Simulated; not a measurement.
Consider a periodic stack without vacuum, rock-salt YP (0 0 1) on zinc-blende InP (0 0 1) (film strained to the substrate, started from cuts of the bulks and a machine-learned relaxation): substrate slab In5P6, film P4Y4, surface cells [[1, 0], [1, 1]] and [[1, 0], [1, 1]], film strained by +5.1 and +5.1 %, outermost planes P/P and PY/PY as cut, which need not be the usual terminations and can put a slab off its formula. Its start:

```xyz
19
Lattice="4.2144 0.0000 -0.1094 0.0000 4.2144 0.1583 -1.4160 2.4485 27.0797" Properties=species:S:1:pos:R:3 pbc="T T T"
In    -0.3384     4.6201     5.5506
In     1.5852     2.7379     2.4392
In    -0.1582     4.4537    11.4752
In     1.8572     2.4337     8.3883
In     1.8128     2.2995    14.2957
P     -0.4431     2.5841     3.9784
P      1.9134     4.9420     0.9877
P     -0.2096     2.3993     9.9236
P      1.8060     4.5923     6.9831
P     -0.1165     1.8320    15.8984
P      1.9737     4.4318    12.9119
P     -0.8885     3.7581    20.5749
P      1.0958     5.9531    17.9317
P     -0.7716     3.4031    26.0715
P      1.2810     5.7184    23.3894
Y      1.2492     5.8720    20.6469
Y     -0.9378     3.8587    17.8231
Y      1.3147     5.4274    26.1079
Y     -0.8112     3.6109    23.3251
```

The start was prepared with a machine-learned potential, and the result is one local minimum, with the in-plane cell held and forces under 0.04 eV/Å; the film can end far from its bulk form.

These are PBE (plane waves to 420 eV, PAW) values and carry that method's errors. Spin–orbit coupling is left out; the runs are not spin-polarised; PBE gaps are too small against experiment. Its k-point mesh 7×7×1, Fermi–Dirac width 0.05 eV.

**Question.** Predict the relaxed interface.

**Answer.** The interface area comes out as 17.8 Å². The period is 27.18 Å, the gaps between the outermost planes at the two interfaces comes out as 1.83 and 1.88 Å and the P–Y contacts across the interfaces within 1.22 times the sum of covalent radii is 4, mean 2.97 Å. The P–P contacts across the interfaces within 1.22 times the sum of covalent radii is 2, mean 2.25 Å and the In–Y contacts across the interfaces within 1.22 times the sum of covalent radii is 1, mean 3.75 Å. The estimate of the barrier is withheld, since the Fermi level falls at or inside a band of the host, which a slab this thin can't settle and the slope of the mean potential energy in the substrate is +2.5 MV/cm × e.
